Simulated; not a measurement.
The band gap in a series of structures.

Cell A: BeSe (zinc blende, F-43m), 2 atoms in the cell, k-point mesh 12×12×12 on the run's own vectors.
```
BeSe
1.0
    0.00000     2.58880     2.58880
    2.58880     0.00000     2.58880
    2.58880     2.58880     0.00000
Be Se
1 1
Direct
  0.00000   0.00000   0.00000
  0.25000   0.25000   0.25000
```

Cell B: BeSe (wurtzite, P6₃mc), 4 atoms in the cell; this is a structure built by hand that this text hasn't matched to a measured one, k-point mesh 12×12×6 on the run's own vectors.
```yaml
crystal:
  lattice:
    - [3.65012, 0.00000, 0.00000]
    - [-1.82506, 3.16110, 0.00000]
    - [0.00000, 0.00000, 6.01946]
  atoms:
    - { symbol: Be, position: [0.33333, 0.66667, 0.99949] }
    - { symbol: Se, position: [0.66667, 0.33333, 0.12551] }
    - { symbol: Be, position: [0.66667, 0.33333, 0.49949] }
    - { symbol: Se, position: [0.33333, 0.66667, 0.62551] }
```

Plane-wave PAW calculations with the program, its PAW set soft_1, cutoff 420 eV. The structures are at rest with PBE. Neutral cells; Fermi-Dirac smearing of at most 0.05 eV in the solids, energies taken to zero width. The runs are scalar-relativistic, without spin-orbit coupling. A dispersion term ran beside these levels; it doesn't touch the electrons. Gaps are highest filled to lowest empty Kohn-Sham level on the run's k-point mesh, states of defects and surfaces included; edges off the mesh make the true gap smaller, and under 0.08 eV counts as none; a gap is called direct where the least direct separation is within 0.02 eV of it.

Task: Give the band gap (eV) at the level PBE, cell by cell.

Result: 
| cell | PBE |
|---|---|
| A | 2.67 (indirect) |
| B | 3.33 (indirect) |

With PBE the value of B exceeds that of A by 0.66 eV.
